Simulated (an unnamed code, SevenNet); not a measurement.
For rock-salt LaSe, the machine-learned potential SevenNet-l3i5 (trained on PBE and PBE+U data) gives:

| Quantity | Value |
|---|---|
| lattice parameter a | 6.104 Å |
| bulk modulus B0 | 74.8 GPa |

Question: What does PBEsol (plane waves, PAW; the unnamed code) give for the same quantities?

Answer: 
- lattice constant a: 6.019 Å (drops by 1.4 %)
- bulk modulus: 77.4 GPa (grows by 3.5 %)

Changes are worked out from the printed values.

Unless a cell is named, each level is at its own relaxed cell (SevenNet-l3i5 28.43, PBEsol 27.26 Å³/atom).

Caveats: the bulk modulus is −V dP/dV from two relaxed cells at ±2 % in volume (PBEsol). The unnamed code's density-functional and Hartree–Fock values are scalar-relativistic unless marked +SOC, with PAW data made under PBE.
